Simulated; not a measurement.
A structure of (Si,Sn) alloy cell Sn7Si (hexagonal diamond (lonsdaleite) start) off equilibrium:

```
CELL_PARAMETERS angstrom
     -4.58984     0.01785    -7.59408
      4.58984     0.01785    -7.59408
      4.58984    -7.93231     0.01868
ATOMIC_POSITIONS crystal
  Sn 0.29075 0.65915 0.17841
  Sn 0.83756 0.11235 0.17841
  Sn 0.29259 0.64901 0.64358
  Sn 0.78143 0.11587 0.66556
  Sn 0.69373 0.36101 0.33271
  Si 0.20718 0.86707 0.34011
  Sn 0.69998 0.36603 0.83087
  Sn 0.19691 0.86910 0.83087
  Sn 0.88237 0.55357 0.32880
  Sn 0.38558 0.03237 0.35321
  Sn 0.86335 0.58213 0.82342
  Sn 0.40555 0.03993 0.82342
  Sn 0.13277 0.43728 0.16892
  Sn 0.60621 0.96385 0.16892
  Sn 0.11888 0.44374 0.67515
  Si 0.60516 0.94753 0.65763
```

All values below come from PBE (plane waves to 420 eV, PAW). No spin–orbit coupling. Its k-point mesh 4×4×4, Fermi–Dirac width 0.01 eV.

Problem. What forces act on the atoms (eV/Å, in the order given), and what is the pressure?

Solution. 
| atom | Fx | Fy | Fz |
|---|---|---|---|
| Sn1 | -0.692 | 0.247 | 0.035 |
| Sn2 | 0.692 | 0.247 | 0.035 |
| Sn3 | 0.000 | -0.614 | 0.115 |
| Sn4 | 0.000 | 0.137 | -0.874 |
| Sn5 | 0.000 | -0.153 | -0.086 |
| Si6 | 0.000 | -0.030 | 0.336 |
| Sn7 | -0.072 | 0.090 | 0.281 |
| Sn8 | 0.072 | 0.090 | 0.281 |
| Sn9 | 0.000 | -0.212 | -0.110 |
| Sn10 | 0.000 | 0.300 | -0.366 |
| Sn11 | -0.661 | -0.275 | 0.026 |
| Sn12 | 0.661 | -0.275 | 0.026 |
| Sn13 | 0.876 | 0.017 | 0.138 |
| Sn14 | -0.876 | 0.017 | 0.138 |
| Sn15 | 0.000 | 0.611 | 0.032 |
| Si16 | 0.000 | -0.197 | -0.009 |

Pressure: -0.26 GPa.
